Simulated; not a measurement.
# BAs, pressure series

Take BAs in the zinc blende structure (space group F-43m, No. 216; a = 4.732 Å) as the base.

Cell and atoms are relaxed at each pressure.

Calculations: plane-wave PAW DFT at the LDA level (unnamed code 420 eV), no spin-orbit coupling.

| change | width of the top valence band | electron mass | smallest direct gap |
|---|---|---|---|
| base | 5.37 eV | 1.3 mₑ along k, 0.22 mₑ across (off the special points) | 3.29 eV |
| pressure −2 GPa | 5.28 eV | 1.2 mₑ along k, 0.21 mₑ across (off the special points) | 3.27 eV |
| pressure −1 GPa | 5.33 eV | 1.1 mₑ along k, 0.21 mₑ across (off the special points) | 3.28 eV |
| pressure 0.9 GPa | 5.40 eV | 1.1 mₑ along k, 0.21 mₑ across (off the special points) | 3.30 eV |
| pressure 2.1 GPa | 5.45 eV | 1.0 mₑ along k, 0.21 mₑ across (off the special points) | 3.31 eV |
| pressure 4.5 GPa | 5.54 eV | 1.1 mₑ along k, 0.21 mₑ across (off the special points) | 3.33 eV |
| pressure 9 GPa | 5.70 eV | 1.1 mₑ along k, 0.21 mₑ across (off the special points) | 3.36 eV |
| pressure 15 GPa | 5.90 eV | 1.1 mₑ along k, 0.21 mₑ across (off the special points) | 3.41 eV |
| pressure 22.5 GPa | 6.12 eV | 1.1 mₑ along k, 0.21 mₑ across (off the special points) | 3.46 eV |
| pressure 30 GPa | 6.33 eV | 1.1 mₑ along k, 0.21 mₑ across (off the special points) | 3.51 eV |

Load acts through the strain it causes; cell and atoms are relaxed under it. Effective masses come from finite differences of ±0.01 Å⁻¹. Along k means along the line from Γ to the band edge. The mass along k scatters between 1.0 and 1.3 mₑ without a trend; this is numerical noise, not an effect of pressure. No phonon test of stability was made. Competing high-pressure phases were not computed.
